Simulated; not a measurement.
MgSe (F-43m, No. 216, 2 atoms in the cell; start mp-13031; a measured phase of this formula has another space group), treated with HSE06 (plane waves, PAW).

Settings: plane-wave cutoff 520 eV, 8×8×8 k mesh, scalar-relativistic PAW data made under PBE.

Cell (relaxed at this level):

```cif
data_MgSe
_chemical_formula_sum 'Mg1 Se1'
_space_group_name_H-M_alt 'P 1'
_space_group_IT_number 1
_cell_length_a 4.20978
_cell_length_b 4.20978
_cell_length_c 4.20978
_cell_angle_alpha 60.000
_cell_angle_beta 60.000
_cell_angle_gamma 60.000
loop_
_space_group_symop_operation_xyz
  'x, y, z'
loop_
_atom_site_label
_atom_site_type_symbol
_atom_site_fract_x
_atom_site_fract_y
_atom_site_fract_z
_atom_site_occupancy
Mg1 Mg 0.00000 0.00000 0.00000 1
Se1 Se 0.25000 0.25000 0.25000 1
```

### Question
Predict the Voigt–Reuss–Hill bulk modulus, Voigt–Reuss–Hill shear modulus (Hill average), Young modulus and Poisson ratio.

### Answer

* **Voigt–Reuss–Hill bulk modulus**: 48.9 GPa
* **Voigt–Reuss–Hill shear modulus (Hill average)**: 17.5 GPa
* **Young modulus**: 46.8 GPa
* **Poisson ratio**: 0.340

Note: the relaxation could not lower the start's symmetry, so the cell can be a saddle point above a distorted one.

Elastic constants are with the ions relaxed.

Computed values are for the static lattice.

Cost on a shared machine: very roughly 2.5 core-hours.

A start named mp-… is a Materials Project structure, which need not be a measured phase.
